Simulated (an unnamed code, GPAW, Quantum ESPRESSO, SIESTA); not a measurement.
**Code comparison for GaAs (F-43m, 2 atoms in the cell)**

Relaxation of cell and atoms.

```
GaAs
1.0
    0.00000     2.93460     2.93460
    2.93460     0.00000     2.93460
    2.93460     2.93460     0.00000
Ga As
1 1
Direct
  0.00000   0.00000   0.00000
  0.25000   0.25000   0.25000
```

Shared settings, as the unnamed code writes them: kpoints.mp_grid.grid = 7 7 7; scf.occupations.method = gaussian; scf.occupations.width = 0.0147 Ry. Potentials and cutoffs stand in the table.

| code | model | final volume (Å³/atom) | cutoff |
|---|---|---|---|
| SIESTA | GGA PBE, numerical atomic orbitals TZP, PseudoDojo PBE standard norm-conserving potentials (rewritten from UPF to PSML) | 23.99 | grid 300 Ry |
| GPAW | PBE, GPAW PAW datasets PBE (gpaw-data 1.0.1) | 23.95 | 600 eV |
| unnamed code | PBE, PAW files | 23.70 | default |
| Quantum ESPRESSO | PBE, SSSP 1.1.2 efficiency (PBE) pseudopotentials | 23.74 | 70 Ry |

The spread over the programs that give each value: final volume within 0.29 Å³/atom.

SIESTA uses small atom-centred bases, whose incompleteness enters pressures, forces and empty levels differently from a plane-wave cutoff. The programs treat the finite-basis stress differently while the cell relaxes: the unnamed code adds an estimate of it.

The starting cell comes from a database of computed structures (which also holds hypothetical and non-ambient phases and stackings), without a prior relaxation at this level. Its lattice was rescaled by a random factor within 2.5 % of one.

Keys are those of the unnamed code.
